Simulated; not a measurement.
SnC (model structure, from the zincblende type, F-43m, No. 216), treated with HSE06 form with 20 % exact exchange (PAW).

Run with plane-wave cutoff 460 eV, 8×8×8 k mesh, Fermi–Dirac smearing 0.01 eV, scalar-relativistic PAW data made under PBE.

Cell (relaxed with PBEsol):

Space group F-43m (No. 216); a = 5.034 Å, b = 5.034 Å, c = 5.034 Å, α = 90.00°, β = 90.00°, γ = 90.00°

```json
[
 {"atom": "C", "site": "4c", "symmetry": "-43m", "x": "0.2500", "y": "0.2500", "z": "0.2500"},
 {"atom": "Sn", "site": "4a", "symmetry": "-43m", "x": "0.0000", "y": "0.0000", "z": "0.0000"}
]
```
(The calculation used a cell of 2 atoms; values per cell refer to that cell.)

**Question.** Estimate the band gap that the calculation returns.

**Answer.** 
* **band gap**: 1.44 eV (on the SCF k mesh)

Note: the cell keeps the symmetry of its start, so it can be a saddle point; cell and atoms aren't relaxed at this level (pressure 0.4 GPa).

Spin–orbit coupling is not included.

The computed numbers hold no vibrational or temperature effects.

Computing time: roughly 100 core-seconds.

A model structure was made by putting elements into a prototype or built by hand; it is no filed structure, need not be a known phase, and can be a saddle point held by its symmetry.
